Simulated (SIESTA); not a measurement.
SIESTA run on CaGe2Au2 (I4mm, 5 atoms in the cell): self-consistent single point.

Computed with LDA PW92, numerical atomic orbitals DZP, PseudoDojo LDA standard norm-conserving potentials (rewritten from UPF to PSML) (SIESTA).

The change in words: lattice scaled by 0.98; kgrid.MonkhorstPack: 5 5 5 → 7 7 7. Reference geometry:
```
Ca(GeAu)2
1.0
   -2.21848     2.21848     5.12244
    2.21848    -2.21848     5.12244
    2.21848     2.21848    -5.12244
Ca Ge Au
1 2 2
Direct
  0.00488   0.00488   0.00000
  0.38161   0.38161   0.00000
  0.61839   0.61839   0.00000
  0.75000   0.25000   0.50000
  0.25000   0.75000   0.50000
```

Reference input (self-consistent single point, DFT, LDA PW92, numerical atomic orbitals DZP, PseudoDojo LDA standard norm-conserving potentials (rewritten from UPF to PSML)): XC.functional = LDA; XC.authors = PW92; potentials = PseudoDojo LDA standard; PAO.BasisSize = DZP; PAO.EnergyShift = 0.01 Ry; MeshCutoff = 300 Ry; kgrid.MonkhorstPack = 5 5 5; OccupationFunction = MP; OccupationMPOrder = 0; ElectronicTemperature = 0.1 eV; MaxSCFIterations = 150; SCF.Mixer.Method = Pulay. This run's input differs from it in these lines:

```diff
@@ -13,5 +13,5 @@
 %block LatticeVectors
-    -4.192313944    4.192313944    9.680016249
-     4.192313944   -4.192313944    9.680016249
-     4.192313944    4.192313944   -9.680016249
+    -4.108466796    4.108466796    9.486415697
+     4.108466796   -4.108466796    9.486415697
+     4.108466796    4.108466796   -9.486415697
 %endblock LatticeVectors
@@ -32,5 +32,5 @@
 %block kgrid.MonkhorstPack
-    5   0   0  0.0
-    0   5   0  0.0
-    0   0   5  0.0
+    7   0   0  0.0
+    0   7   0  0.0
+    0   0   7  0.0
 %endblock kgrid.MonkhorstPack
```

Output, abridged:

```
        iscf     Eharris(eV)        E_KS(eV)     FreeEng(eV)     dDmax    Ef(eV) dHmax(eV)
   scf:    1   -13806.434954   -13899.597917   -13899.607725  1.332402 -1.133991 26.897374
   scf:    2   -13942.444934   -13934.284157   -13934.294127  0.825547 -2.711165  2.684388
   scf:    3   -13934.885832   -13934.614529   -13934.623165  0.057924 -2.770360  1.702654
   scf:    4   -13934.817593   -13934.745549   -13934.752501  0.075963 -2.851684  0.423827
   scf:    5   -13934.749212   -13934.749160   -13934.756363  0.022904 -2.859665  0.154124
   scf:    6   -13934.750424   -13934.750244   -13934.757407  0.004045 -2.852921  0.018669
   scf:    7   -13934.750225   -13934.750239   -13934.757397  0.001447 -2.852420  0.030836
   scf:    8   -13934.750281   -13934.750277   -13934.757442  0.000676 -2.853875  0.001370
   scf:    9   -13934.750277   -13934.750277   -13934.757442  0.000079 -2.853876  0.001904
   scf:   10   -13934.750276   -13934.750277   -13934.757442  0.000054 -2.854016  0.000152
SCF Convergence by DM+H criterion
max |DM_out - DM_in|         :     0.0000543889
max |H_out - H_in|      (eV) :     0.0001522811
SCF cycle converged after 10 iterations

Using DM_out to compute the final energy and forces

siesta: E_KS(eV) =           -13934.7503

siesta: E_KS - E_eggbox =    -13934.7503

siesta: Atomic forces (eV/Ang):
     1    0.000030    0.000030   -0.212886
     2    0.001504    0.001504   -0.010047
     3   -0.001370   -0.001370    0.082406
     4    0.001779   -0.001725    0.070207
     5   -0.001725    0.001779    0.070207
   Tot    0.000218    0.000218   -0.000114
   Max    0.212886
   Res    0.064338    sqrt( Sum f_i^2 / 3N )
   Max    0.212886    constrained

Stress tensor Voigt[x,y,z,yz,xz,xy] (kbar):      -65.40      -65.40      -66.96       -0.06       -0.06       -0.20
   [... lines left out ...]
siesta: FreeEng =    -13934.757442
   [... lines left out ...]
siesta:    -0.040822   -0.000127   -0.000038
siesta:    -0.000127   -0.040822   -0.000038
siesta:    -0.000038   -0.000038   -0.041792

siesta: Cell volume =         94.912870 Ang**3

siesta: Pressure (static):
siesta:                Solid            Molecule  Units
siesta:           0.00044813          0.00041723  Ry/Bohr**3
siesta:           0.04114516          0.03830819  eV/Ang**3
siesta:          65.92181155         61.37648533  kBar
```

The run converged in 10 iterations. Against the reference run the free energy goes up by 10.0 meV/atom, the pressure goes from -0.65 to 6.59 GPa and the largest force goes from 0.516 to 0.213 eV/Å. The energy difference isn't that of compression alone: the k-mesh changed too, and the real-space grid went from 54 × 54 × 48 to 50 × 50 × 40 points. The two pressures imply a clearly larger rise from compression, so mesh effects here are as large as the difference itself.

The starting cell comes from a database of computed structures (which also holds hypothetical and non-ambient phases and stackings), without a prior relaxation at this level. Its lattice was rescaled by up to half a per cent. One atom was moved a little off its site on purpose. For this run, on top of that: lattice scaled by 0.98. Values carry the incompleteness of an atom-centred basis. With a pressure of about 7 GPa the cell is away from its equilibrium volume at this level.

Cost on one core of a shared machine: roughly 50 s.
